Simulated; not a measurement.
## Step by step: formation energy of the neutral Si_N in BN (zinc blende, F-43m)

Subject: the formation energy of the neutral Si_N in BN (zinc blende, F-43m). Reaction: B (R-3m) + Si (diamond) + 63 BN (zinc blende) → cell A.

A: a supercell of 128 sites of BN (zinc blende, F-43m) with Si on a N site (4 B at 1.80–1.87 Å); partly filled levels (a metallic host or states in the gap) with PBE; an odd number of electrons; spin state with PBE: net moment 1.0 μB a cell.

Setting: static, neutral cells (PAW) whose structures rest at the PBE level. The program runs with its default PAW set. Other levels take these structures. The lattices are those relaxed with PBE, so at other levels the solids can be strained, which adds to the spread. Larger cells are relaxed from a start prepared with the learned potential CHGNet, on a coarser mesh till forces fall under 0.03 eV/Å, which some starts already meet. A dispersion term (D3(BJ), or D4 for r2SCAN) was computed beside these levels and is taken off wherever the name lacks it. Space groups of crystals are read within 0.01 Å. No search over spin orders was made beyond those shown. Mesh and cell size may move defect energies by 0.1 eV or more. The value holds for the reservoirs listed; other chemical potentials shift it.

Total energies of the cells in eV, at zero smearing width. They compare only within one column; the weights balance every element.

| cell | atoms | weight | PBE | PBE+D3(BJ) |
|---|---|---|---|---|
| A: BN:Si_N | 128 | +1 | -34945.87189 | -34972.99243 |
| B (R-3m) | 12 | −1/12 | -1870.97243 | -1873.43449 |
| Si (diamond) | 2 | −1/2 | -1271.61962 | -1272.23499 |
| BN (zinc blende) | 128 | −63/64 | -34705.64414 | -34732.20991 |

PBE: (-34945.87189) − 1/12 × (-1870.97243) − 1/2 × (-1271.61962) − 63/64 × (-34705.64414) = 9.221 eV.

PBE+D3(BJ): (-34972.99243) − 1/12 × (-1873.43449) − 1/2 × (-1272.23499) − 63/64 × (-34732.20991) = 8.764 eV.

What follows from the PBE value: The value above is the B-rich limit, with B (R-3m) as reservoir. The host forms with -1.17 eV/atom at this level, so before it gives way to its other element Δμ(B) can go down to -1.17 × 2 = -2.34 eV (other compounds may narrow the range). The defect takes up 1 B, so the B-poor limit is 9.22 − 1 × (-2.34) = 11.56 eV.
